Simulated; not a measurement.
**Cr on the B site in zinc-blende BP**

Computed with PBE, PAW (plane waves to 420 eV). Cell: 64 sites, 2×2×2; final energies on a 2×2×2 shifted mesh. Site at the start: the B site. Finite-size correction: monopole term and site-potential alignment. Dielectric constants: PBE linear response of the host. Host gap at this level: 1.25 eV. These values are not converged in cell size to better than tenths of an eV. The semilocal functional narrows the gap, so deep levels can fall outside it. Spin–orbit coupling is left out, and no Hubbard U is applied to the open shells. Each state is the lowest found from its start.

Formation energies E_f are given with the Fermi level at the valence-band maximum. Chemical conditions: B-rich (Δμ(B) = -0.24 eV, Δμ(Cr) = -0.83 eV, bounded by B6P (R-3m), CrB (I4_1/amd); only phases computed here count, gases as isolated molecules at 0 K); P-rich (Δμ(B) = -0.86 eV, Δμ(Cr) = -0.21 eV, bounded by CrB (I4_1/amd); only phases computed here count, gases as isolated molecules at 0 K). No chromium phosphide limits Δμ(Cr) here, though CrP is a stable compound, so the P-rich formation energies are too low; the transition levels don't depend on this. Reference phases: B: alpha boron, Cr: bcc Cr, antiferromagnetic.

```csv
charge,moment (μB),largest move off a lattice site (Å),image correction with alignment (eV),"E_f, B-rich (eV)","E_f, P-rich (eV)",above the lowest spin state (eV)
+1,2.0,0.23,0.41,3.86,2.63,0.00
+1†,not spin-polarised,0.21,0.40,–,–,0.86
0,1.0,0.20,0.00,4.36,3.13,0.00
0,1.0,0.20,0.00,4.36,3.13,0.00
−1,0.0,0.17,0.00,5.35,4.12,0.00
−1,not spin-polarised,0.17,0.00,5.35,4.12,0.00
```

† A higher spin state that isn't settled.

Starting moments that weren't kept: charge 0 began with 3 μB and ended with 1.0; charge −1 began with 4 μB and ended with 0.0.

Transition levels above the valence-band maximum: ε(+1/0) = 0.51 eV; ε(0/−1) = 0.98 eV. On the lower envelope of the bound states, inside the gap: (+1/0) at 0.51 eV; (0/−1) at 0.98 eV.

Flagged in the runs: a doubtful potential alignment.
